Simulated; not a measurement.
Si (diamond structure, lowered to I4_1/amd by the stress; not the β-tin phase), PBEsol with spin-orbit coupling, rigid bands: Condition of this run: biaxial stress xx = yy = 1 GPa (compression positive) (the target of the relaxation). band gap 0.38 eV, N_c = 2.02e19 cm⁻³ and N_v = 1.26e19 cm⁻³ at 300 K, conductivity masses along x (a = (0.00, 2.70, 2.73) Å; b = (2.70, 0.00, 2.73) Å; c = (2.70, 2.70, 0.00) Å) of 0.339 mₑ (electrons) and 0.328 mₑ (holes). Take k_BT = 0.02585 eV.

### Question
What built-in voltage has an abrupt junction with N_A = 1e17 and N_D = 1e18 cm⁻³, all dopants ionised?

### Answer
V_bi = E_g/e − (k_BT/e) ln(N_c N_v/(N_A N_D)) = 0.38 − 0.02585 × 7.84 = 0.18 V. It follows the computed gap one for one, and PBEsol puts silicon's gap far too low, so a real junction has a much higher built-in voltage.

### Question
What thermal injection velocity √(2k_BT/πm) limits a ballistic channel along the direction named?

### Answer
9.24e6 cm/s for electrons and 9.39e6 cm/s for holes, a ratio of √(m_h/m_e) = 0.984, for dilute carriers.

### Question
A film of it is 5 nm thick, with its normal along the direction named. Estimate the confinement energies in an infinite well.

### Answer
ħ²π²/(2m t²) = 0.376 eV·nm²/(m/mₑ × t²) gives 44.4 meV for electrons and 45.9 meV for holes, so the gap would widen to about 0.47 eV. Finite barriers and nonparabolic bands lower this, and with several valleys or bands the heaviest mass along the normal sets the lowest level, not this average.

Rigid, parabolic bands with the computed gap; masses take one relaxation time for all states.
